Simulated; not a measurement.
TiTe2: x(Sb) = 0.75, 6 atoms, Pm

The reference is TiTe2 in the CdI2 type structure (space group P-3m1, No. 164; a = 3.784 Å, c = 6.602 Å; layered, stacked along the Cartesian z axis).

The other end (x = 1) is TiSb2 in the CdI2 type structure (space group P-3m1, No. 164; a hypothetical phase, not in the database extracts checked; layered, stacked along the Cartesian z axis): 22.85 Å³/atom, gap zero; this end may not be an ambient phase.

It is then changed as follows: a fraction x = 0.75 of the Te sites is given to Sb, ordered in a cell of 6 atoms (starting symmetry Pm) and fully relaxed.

Method: r2SCAN+rVV10 (PAW, no SOC). Settings: 8×13×7 k-points, 0.05 eV Fermi–Dirac smearing, for the changed cell.

The volume per atom falls by 3.10 Å³ (27.29 Å³ → 24.19 Å³) and the density grows by 0.587 g/cm³ (6.15 g/cm³ → 6.73 g/cm³). The shortest interatomic distance decreases by 0.0577 Å (2.765 Å → 2.708 Å) and the band gap stays zero. The mixing energy is +0.02 eV/atom (to 0.01 eV only: unlike meshes or grids) (against an end that may be hypothetical) and the deviation of the volume from the linear (Vegard-type) interpolation is +1.0 %. The mean first-shell distances is Te–Ti 2.710 Å (end compound 2.765 Å), Sb–Ti 2.801 Å (end compound 2.799 Å).

Cost of the whole job for the changed cell (relaxation, final SCF and bands): roughly 50 core-minutes.

These are small ordered cells, not random alloys; other orderings at the same x differ. Whether these cells are dynamically stable was not tested. The final runs are not spin-polarised. An odd electron count without spin: Ti2Sb3Te. Ti2Sb3Te and TiSb2 have a high density of states at the Fermi level and may be magnetic at this level.
